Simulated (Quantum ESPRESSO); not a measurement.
**A self-consistent single point of ZnGa2Se4 (I-4, 7 atoms in the cell) with Quantum ESPRESSO**

Method: PBEsol, GBRV 1.5 ultrasoft (PBESOL) pseudopotentials (plane waves; Quantum ESPRESSO).

The input file:

```fortran
&control
   calculation = 'scf'
   prefix = 'Zn(GaSe2)2'
   outdir = './tmp/'
   pseudo_dir = './'
   tprnfor = .true.
   tstress = .true.
/
&system
   ibrav = 0
   nat = 7
   ntyp = 3
   ecutwfc = 50
   ecutrho = 250
   occupations = 'smearing'
   smearing = 'fermi-dirac'
   degauss = 0.0036749
/
&electrons
   conv_thr = 1.0d-10
   mixing_beta = 0.7
/
ATOMIC_SPECIES
Zn    65.3800  zn_pbesol_v1.uspp.F.UPF
Ga    69.7230  ga_pbesol_v1.4.uspp.F.UPF
Se    78.9710  se_pbesol_v1.uspp.F.UPF
ATOMIC_POSITIONS alat
Zn    0.00000000    0.00000000    0.81227909
Ga    0.41243344    0.00000000    0.40613954
Ga    0.00000000    0.00000000    0.00000000
Se   -0.20024468    0.21802056    0.59754499
Se    0.21802056    0.20024468    1.02701319
Se    0.61267812    0.19441287   -0.21473410
Se    0.19441287    0.21218876    0.21473410
K_POINTS automatic
3 3 3  0 0 0
CELL_PARAMETERS angstrom
  -2.73430200     2.73430200     5.38515100
   2.73430200    -2.73430200     5.38515100
   2.73430200     2.73430200    -5.38515100
```

Log, with long lists cut:

```
     Message from routine setup:
     using ibrav=0 with symmetry is DISCOURAGED, use correct ibrav instead
     G-vector sticks info
     --------------------
     sticks:   dense  smooth     PW     G-vecs:    dense   smooth      PW
     Sum        2959    2377    665                72575    51945    7849

     bravais-lattice index     =            0
     lattice parameter (alat)  =      12.5283  a.u.
     unit-cell volume          =    1086.7945 (a.u.)^3
     number of atoms/cell      =            7
     number of atomic types    =            3
     number of electrons       =        82.00
     number of Kohn-Sham states=           49
     kinetic-energy cutoff     =      50.0000  Ry
     charge density cutoff     =     250.0000  Ry
     scf convergence threshold =      1.0E-10
     mixing beta               =       0.7000
     number of iterations used =            8  plain     mixing
     Exchange-correlation= SLA  PW   PSX  PSC
                           (   1   4  10   8   0   0   0)

     crystal axes: (cart. coord. in units of alat)
               a(1) = (  -0.412433   0.412433   0.812279 )
               a(2) = (   0.412433  -0.412433   0.812279 )
               a(3) = (   0.412433   0.412433  -0.812279 )

     reciprocal axes: (cart. coord. in units 2 pi/alat)
               b(1) = (  0.000000  1.212317  0.615552 )
               b(2) = (  1.212317  0.000000  0.615552 )
               b(3) = (  1.212317  1.212317  0.000000 )

     ./zn_pbesol_v1.uspp.F.UPF
     Pseudo is Ultrasoft, Zval = 20.0
     Using radial grid of  943 points,  6 beta functions with:
     Q(r) pseudized with  8 coefficients,  rinner =    1.100   1.100   1.100
                                                       1.100   1.100

     ./ga_pbesol_v1.4.uspp.F.UPF
     Pseudo is Ultrasoft + core correction, Zval = 19.0
     Using radial grid of  871 points,  6 beta functions with:
     Q(r) pseudized with  8 coefficients,  rinner =    1.250   1.250   1.250
                                                       1.250   1.250

     ./se_pbesol_v1.uspp.F.UPF
     Pseudo is Ultrasoft + core correction, Zval =  6.0
     Using radial grid of  877 points,  6 beta functions with:
     Q(r) pseudized with  8 coefficients,  rinner =    1.300   1.300   1.300
                                                       1.300   1.300

     atomic species   valence    mass     pseudopotential
     Zn               20.00    65.38000     Zn( 1.00)
     Ga               19.00    69.72300     Ga( 1.00)
     Se                6.00    78.97100     Se( 1.00)

      4 Sym. Ops. (no inversion) found

   Cartesian axes

     site n.     atom                  positions (alat units)
         1        Zn     tau(   1) = (   0.0000000   0.0000000   0.8122791  )
         2        Ga     tau(   2) = (   0.4124334   0.0000000   0.4061395  )
         3        Ga     tau(   3) = (   0.0000000   0.0000000   0.0000000  )
         4        Se     tau(   4) = (  -0.2002447   0.2180206   0.5975450  )
         5        Se     tau(   5) = (   0.2180206   0.2002447   1.0270132  )
         6        Se     tau(   6) = (   0.6126781   0.1944129  -0.2147341  )
         7        Se     tau(   7) = (   0.1944129   0.2121888   0.2147341  )

     number of k points=     6  Fermi-Dirac smearing, width (Ry)=  0.0037
                       cart. coord. in units 2pi/alat
        k(    1) = (   0.0000000   0.0000000   0.0000000), wk =   0.0740741
        k(    2) = (   0.4041056   0.4041056   0.0000000), wk =   0.2962963
        k(    3) = (   0.4041056   0.0000000   0.2051840), wk =   0.5925926
        k(    4) = (   0.8082112   0.4041056   0.2051840), wk =   0.5925926
        k(    5) = (  -0.0000000  -0.0000000   0.4103680), wk =   0.1481481
        k(    6) = (  -0.0000000   0.8082112  -0.0000000), wk =   0.2962963

     Dense  grid:    72575 G-vectors     FFT dimensions: (  64,  64,  64)

     Smooth grid:    51945 G-vectors     FFT dimensions: (  60,  60,  60)

     Initial potential from superposition of free atoms

     starting charge      79.9996, renormalised to      82.0000

     Self-consistent Calculation

     iteration #  1     ecut=    50.00 Ry     beta= 0.70
     Davidson diagonalization with overlap
     ethr =  1.00E-02,  avg # of iterations =  4.2

     total energy              =   -1421.15300828 Ry
     estimated scf accuracy    <      52.71290751 Ry

     iteration #  2     ecut=    50.00 Ry     beta= 0.70
     Davidson diagonalization with overlap
     ethr =  1.00E-02,  avg # of iterations =  3.0

     total energy              =   -1448.03722432 Ry
     estimated scf accuracy    <     183.98948995 Ry

     iteration #  3     ecut=    50.00 Ry     beta= 0.70
     Davidson diagonalization with overlap
     ethr =  1.00E-02,  avg # of iterations =  4.5

     total energy              =   -1467.11302836 Ry
     estimated scf accuracy    <      14.76693120 Ry

   [... 11 blocks of this kind left out ...]

     iteration # 15     ecut=    50.00 Ry     beta= 0.70
     Davidson diagonalization with overlap
     ethr =  1.18E-11,  avg # of iterations =  4.0

     total energy              =   -1464.75449159 Ry
     estimated scf accuracy    <          2.6E-10 Ry

     iteration # 16     ecut=    50.00 Ry     beta= 0.70
     Davidson diagonalization with overlap
     ethr =  3.12E-13,  avg # of iterations =  6.5

     End of self-consistent calculation

          k = 0.0000 0.0000 0.0000 (  6499 PWs)   bands (ev):

  -118.6796 -87.5673 -87.5637 -87.5637 -87.5518 -87.5518 -87.5384 -73.0167
   -73.0013 -73.0013  -8.3650  -8.3635  -8.3635  -8.1850  -8.1647  -8.1647
    -8.1248  -8.1149  -8.1034  -8.0831  -7.5170  -5.6116  -5.6116  -5.5932
    -0.7364  -0.0861  -0.0566  -0.0566  -0.0220   0.1259   0.7143   2.5426
     2.6833   2.8969   2.8969   3.4275   4.2309   4.2309   6.2620   6.3212
     6.3212   7.9444   8.9406   9.2107  11.3591  11.3591  11.6320  11.8255
    12.0322

          k = 0.4041 0.4041 0.0000 (  6478 PWs)   bands (ev):

  -118.6796 -87.5673 -87.5637 -87.5637 -87.5518 -87.5518 -87.5384 -73.0167
   -73.0013 -73.0013  -8.3965  -8.3665  -8.3336  -8.2387  -8.1879  -8.1661
    -8.1179  -8.1086  -8.1027  -8.0829  -6.8644  -6.0354  -5.9046  -5.6804
    -0.3753  -0.2658  -0.0751  -0.0681   0.0097   0.0273   0.3872   1.6930
     2.5146   3.1876   3.8964   4.2286   4.5272   4.9133   4.9966   5.4835
     6.0844   9.2686   9.2966   9.9416  11.2860  11.5086  11.6939  12.2576
    12.3578

   [... 4 blocks of this kind left out ...]

     the Fermi energy is     7.1539 ev

!    total energy              =   -1464.75449159 Ry
     estimated scf accuracy    <          2.4E-11 Ry
     smearing contrib. (-TS)   =      -0.00000000 Ry
     internal energy E=F+TS    =   -1464.75449159 Ry

     The total energy is F=E-TS. E is the sum of the following terms:
     one-electron contribution =   -1341.70347102 Ry
     hartree contribution      =     696.08020289 Ry
     xc contribution           =    -255.58035774 Ry
     ewald contribution        =    -563.55086572 Ry

     convergence has been achieved in  16 iterations

     Forces acting on atoms (cartesian axes, Ry/au):

     atom    1 type  1   force =     0.00000000    0.00000000    0.00000000
     atom    2 type  2   force =    -0.00000000   -0.00000000    0.00000000
     atom    3 type  2   force =     0.00000000    0.00000000    0.00000000
     atom    4 type  3   force =     0.01400359    0.00635505   -0.00787739
     atom    5 type  3   force =     0.00635505   -0.01400359    0.00787739
     atom    6 type  3   force =    -0.01400359   -0.00635505   -0.00787739
     atom    7 type  3   force =    -0.00635505    0.01400359    0.00787739

     Total force =     0.034557     Total SCF correction =     0.000007

          total   stress  (Ry/bohr**3)                   (kbar)     P=       26.61
   0.00018569   0.00000000   0.00000000           27.32        0.00        0.00
   0.00000000   0.00018569   0.00000000            0.00       27.32        0.00
   0.00000000   0.00000000   0.00017132            0.00        0.00       25.20

   JOB DONE.
```

The run converged in 16 iterations.

The starting cell comes from a database of computed structures (which also holds hypothetical and non-ambient phases and stackings), without a prior relaxation at this level. Its lattice was rescaled by a random factor within 2.5 % of one.

Cost on one core of a shared machine: roughly 3 min.
